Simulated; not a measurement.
Starting structure for O on the 1x1 (110) surface of 3C silicon carbide (cut with top plane C + Si), one in a 2x2 cell, started at the site 'over Si at depth 1.5 Å'.

```
CELL_PARAMETERS angstrom
      6.19426     0.00000     0.00000
      0.00000     8.76000     0.00000
      0.00000     0.00000    27.00000
ATOMIC_POSITIONS crystal
  C  0.00000 0.36841 0.35704
  C  0.00000 0.86841 0.35704
  C  0.50000 0.36841 0.35704
  C  0.50000 0.86841 0.35704
  Si 0.25000 0.27125 0.36602
  Si 0.25000 0.77125 0.36602
  Si 0.75000 0.27125 0.36602
  Si 0.75000 0.77125 0.36602
  C  0.25000 0.11854 0.41341
  C  0.25000 0.61854 0.41341
  C  0.75000 0.11854 0.41341
  C  0.75000 0.61854 0.41341
  Si 0.00000 0.99658 0.41191
  Si 0.00000 0.49658 0.41191
  Si 0.50000 0.99658 0.41191
  Si 0.50000 0.49658 0.41191
  C  0.00000 0.37268 0.47117
  C  0.00000 0.87268 0.47117
  C  0.50000 0.37268 0.47117
  C  0.50000 0.87268 0.47117
  Si 0.25000 0.24764 0.47189
  Si 0.25000 0.74764 0.47189
  Si 0.75000 0.24764 0.47189
  Si 0.75000 0.74764 0.47189
  C  0.25000 0.12267 0.52883
  C  0.25000 0.62267 0.52883
  C  0.75000 0.12267 0.52883
  C  0.75000 0.62267 0.52883
  Si 0.00000 0.99762 0.52811
  Si 0.00000 0.49762 0.52811
  Si 0.50000 0.99762 0.52811
  Si 0.50000 0.49762 0.52811
  C  0.00000 0.36850 0.58659
  C  0.00000 0.86850 0.58659
  C  0.50000 0.36850 0.58659
  C  0.50000 0.86850 0.58659
  Si 0.25000 0.24654 0.58809
  Si 0.25000 0.74654 0.58809
  Si 0.75000 0.24654 0.58809
  Si 0.75000 0.74654 0.58809
  C  0.25000 0.11836 0.64296
  C  0.25000 0.61836 0.64296
  C  0.75000 0.11836 0.64296
  C  0.75000 0.61836 0.64296
  Si 0.00000 0.02120 0.63398
  Si 0.00000 0.52120 0.63398
  Si 0.50000 0.02120 0.63398
  Si 0.50000 0.52120 0.63398
  O  0.25000 0.24654 0.67704
```

All values below come from PBE (plane waves to 420 eV, PAW).

Slab: 49 atoms, 7.7 Å thick at the start under the adsorbate (thin: gaps and levels are the slab's own); k 3x3x1, smearing 0.01 eV, dipole-corrected; 24 atoms held, the rest relaxed; symmetry of the start imposed; spin-polarised, no spin-orbit, no U, no dispersion correction. Held atoms (counted from 1): 1, 2, 3, 4, 5, 6, 7, 8, 9, 10, 11, 12, 13, 14, 15, 16, 17, 18, 19, 20, 21, 22, 23, 24.

Question: Which atoms move most when this structure relaxes, how far, and what energy is gained?

Answer: the energy falls by 0.65 eV. The run ends with a moment of 0.0 μB a cell. At the end it is bonded to C. In PBE it is, or lies within 0.03 eV of, the lowest of the starts that converged. Moves over a fifth of the largest (Å, atoms counted from 1):

```json
[
 {"atom": "C41", "Δx": "0.00", "Δy": "0.19", "Δz": "0.14"},
 {"atom": "O49", "Δx": "0.00", "Δy": "0.20", "Δz": "-0.08"},
 {"atom": "Si37", "Δx": "0.00", "Δy": "0.01", "Δz": "-0.14"},
 {"atom": "Si46", "Δx": "0.03", "Δy": "-0.11", "Δz": "0.06"},
 {"atom": "Si48", "Δx": "-0.03", "Δy": "-0.11", "Δz": "0.06"},
 {"atom": "C44", "Δx": "0.00", "Δy": "-0.10", "Δz": "0.00"},
 {"atom": "C43", "Δx": "0.00", "Δy": "0.07", "Δz": "0.05"},
 {"atom": "Si40", "Δx": "0.00", "Δy": "-0.01", "Δz": "0.07"},
 {"atom": "Si45", "Δx": "-0.03", "Δy": "0.04", "Δz": "0.06"},
 {"atom": "Si47", "Δx": "0.03", "Δy": "0.04", "Δz": "0.06"},
 {"atom": "C34", "Δx": "0.02", "Δy": "0.04", "Δz": "0.05"},
 {"atom": "C36", "Δx": "-0.02", "Δy": "0.04", "Δz": "0.05"},
 {"atom": "C25", "Δx": "0.00", "Δy": "-0.04", "Δz": "-0.03"},
 {"atom": "C33", "Δx": "0.00", "Δy": "-0.02", "Δz": "-0.04"},
 {"atom": "C35", "Δx": "0.00", "Δy": "-0.02", "Δz": "-0.04"}
]
```

Path of the relaxation:

| step | E − E_final (eV) |
|---|---|
| 1 | 0.650 |
| 2 | 0.255 |
| 3 | 0.057 |
| 4 | 0.030 |
| 5 | 0.012 |
| 6 | 0.001 |
| 7 | 0.000 |
